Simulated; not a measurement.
The reference is ZrN in the rock salt structure (space group Fm-3m, No. 225; a = 4.596 Å; relaxed with 0.1 eV smearing). Axes: x, y, z lie along the cube axes.

The values are results of PBE (PAW; 420 eV plane waves; no spin-orbit coupling), earlier PAW set, not measurements.

A first run, uniaxial strain ε_zz = +2.29 %, gives secant values C11 ≈ 460 GPa and C12 ≈ 100 GPa from its stress. A second run applies isotropic strain +1.26 %.

**Question.** What does linear elasticity predict for the bulk modulus −ΔP/(ΔV/V₀) in the second run, and what does the run give?

**Answer.** Linear elasticity: (C11 + 2 C12)/3 = 220 GPa. The run gives 220 GPa; any difference comes from nonlinear terms at these strains and numerical noise.

Stability against distortions was not tested. The final runs are not spin-polarised.
